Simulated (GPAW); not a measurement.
# σyy against uniaxial strain in antifluorite Be2C (space group 225): C12 (GPAW, PBEsol)

```xyz
3
Lattice="0.0000 2.1556 2.1556 2.1233 0.0000 2.1556 2.1233 2.1556 0.0000" Properties=species:S:1:pos:R:3 pbc="T T T"
Be     1.0617     1.0778     1.0778
Be     3.1850     3.2335     3.2335
C      0.0000     0.0000     0.0000
```

Level of theory: PBEsol, GPAW PAW datasets PBEsol (made by gpaw-setup) (plane waves; GPAW). Settings: mode = pw; ecut = 1040 eV; xc = PBEsol; kpts = 16 16 16; mesh shift (steps) = 0 0 0; occupations.name = fermi-dirac; occupations.width = 0.01 eV; nbands = -8; convergence.density = 1e-06 e/electron; convergence.energy = 1e-06 eV/electron; convergence.bands = -6; symmetry.symmorphic = false; symmetry.tolerance = 0.0005; maxiter = 120. The cell above is the first row's. The rows stretch one cube axis (x) by the strain ε and hold the other two. Stress is positive in tension. In all rows fractional positions and the k mesh are held.

| ε (%) | σyy (GPa) |
|---|---|
| -1.5 | -0.218 |
| -1.0 | -0.093 |
| -0.5 | 0.020 |
| 0.0 | 0.120 |
| 0.5 | 0.209 |
| 1.0 | 0.287 |
| 1.5 | 0.353 |
| 2.0 | ? |

Problem. Fit σyy against ε with a parabola, and predict the withheld value at ε = 2.0.

Solution. Least squares gives σyy = 0.1203 + 0.19014·ε - 0.02343·ε². Residuals (row less fit): -0.0004, 0.0003, 0.0006, -0.0003, -0.0005, 0.0000, 0.0002; standard error 0.0005 (degrees of freedom: 4). The slope at ε = 0, 0.19014 GPa per cent, gives C12 ≈ 100 × 0.19014 = 19 GPa, for the static lattice. At the withheld row, σyy = 0.1203 + 0.19014 × 2.0 - 0.02343 × 2.0² = 0.4069 GPa. The calculation gives 0.408 GPa, 0.0011 GPa above the prediction (0.2 % of the range of σyy in the table). The row lies outside the fitted rows, so this is an extrapolation. From the scatter of the fitted rows alone, a prediction at this place has a standard error of 0.0009 GPa, so the miss is 1.2 times that.

Carrying the step between the two nearest rows on in a straight line would have given 0.419, off by 0.011; series whose last step already gives the withheld value aren't shown. The reference cell has the volume at which an earlier scan in this program and functional put its minimum by a fit. The runs keep the symmetry of the cell, so they don't test it for distortions. The stress of 0.12 GPa at ε = 0 is mostly a numerical offset of the computed stress, not a real tension: the total energies of the same runs have their minimum at ε = 0 to within the fineness of the rows. So the slope carries the physics here, not the point where σyy crosses zero. By symmetry this strain leaves no force on the atoms; the largest in the rows is 0.000 eV/Å. Cutoffs and mesh are single choices, not tested for convergence of this quantity. Series with a scatter that would blur these digits, or in which a gap closes, are not shown. Strain series were run only where this level's volume lies within 10 % of a first guess from the measured size.
